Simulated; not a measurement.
Unnamed-code run on Si (Fd-3m, 2 atoms in the cell): self-consistent single point.

Method: HSE06, default PAW files made with PBE (plane waves; the unnamed code).

```yaml
crystal:
  lattice:
    - [0.00000, 2.70144, 2.70144]
    - [2.70144, 0.00000, 2.70144]
    - [2.70144, 2.70144, 0.00000]
  atoms:
    - { symbol: Si, position: [0.25000, 0.25000, 0.25000] }
    - { symbol: Si, position: [0.00000, 0.00000, 0.00000] }
```

Reference input (self-consistent single point, DFT, PBE0, plane waves, default PAW files made with PBE): basis.ecutwfc = 420 eV; kpoints.mp_grid.grid = 6 6 6; hamiltonian.xc = pbe0; hamiltonian.pseudopotentials = {kind: paw} (the program's default PAW files); scf.occupations.method = fixed. This run's input differs from it in these lines:

Unnamed-code input:
```diff
@@ -13,3 +13,3 @@
 hamiltonian:
-  xc: pbe0
+  xc: hse06
   pseudopotentials: { kind: paw }
```

Output, abridged:

```
   [... inner SCF lines left out ...]
SCF 1 stopped early in 2 iterations: F = -1271.572073 eV  dr2 = 1.74e-5
Functional: x = pbe(κ = 0.804, μ = 0.2195149727645171) + 0.25 (exact − pbe) at short range (hse, ω = 0.20786987370883472 Å⁻¹), c = pbe(β = 0.06672455060314922); HSE06 as pw.x's `hse` composes it (authors' and Libxc's form: `xc: wpbeh`)
Exchange kernel: α = 0.2500, screened, ω = 0.2079 Å⁻¹, Wigner–Seitz truncation, v(0) = 1046.3638 eV·Å³, q-mesh 6×6×6, nearest image of the exchange supercell L = 22.92 Å, pair-density grid 20×20×20, without the augmentation charges, whose exchange [...]
SCF 2 stopped early in 5 iterations: F = -1272.562273 eV  dr2 = 1.95e-6
hybrid outer 1: dexx = +2.976e-3 eV, tail = 5.35e-6 eV
Exchange kernel: α = 0.2500, screened, ω = 0.2079 Å⁻¹, Wigner–Seitz truncation, v(0) = 1046.3638 eV·Å³, q-mesh 6×6×6, nearest image of the exchange supercell L = 22.92 Å, pair-density grid 20×20×20, without the augmentation charges, whose exchange [...]
SCF 3 converged in 2 iterations: F = -1272.562261 eV  dr2 = 8.25e-9
hybrid outer 2: dexx = +2.254e-8 eV, tail = 1.71e-8 eV, Δε = 8.96e-4 eV (about 9.88e-5 eV left of the loop's levels)
hybrid SCF converged: 2 outer / 7 inner (+2 warm-up), last move |dexx| = 2.25e-8 eV, tail = 1.71e-8 eV
Stability not checked (fock_operator)
Free energy (F): -1272.562261 eV
Frozen-core exchange: fock
Internal energy: -1272.562261 eV  (E = F + TS)
E sigma→0 (E₀):  -1272.562261 eV
Fermi energy:    6.057233 eV
--- Forces (eV/Å), atoms counted from 1 ---
  atom   1  Si    -0.00000000     0.00000000     0.00000000
  atom   2  Si    -0.00000000    -0.00000000     0.00000000
--- Stress (GPa, compression-positive) ---
        2.157907      -0.000000       0.000000
       -0.000000       2.157907       0.000000
       -0.000000       0.000000       2.157907
  P = ⅓ Tr σ = 2.1579 GPa (21.579 kbar)
  The stress holds the Pulay correction. Without it, at fixed plane waves, as pw.x and ABINIT print it: P = 2.1332 GPa
```

The run converged, with 9 iterations in all over 3 SCF loops. Against the reference run the pressure goes from 1.99 to 2.16 GPa and the gap on the mesh goes from 1.905 to 1.249 eV.

The starting cell comes from a database of computed structures (which also holds hypothetical and non-ambient phases and stackings), without a prior relaxation at this level. Its lattice was rescaled by a random factor within 2.5 % of one. The unnamed code's pressure includes its estimate of the finite-basis (Pulay) stress.
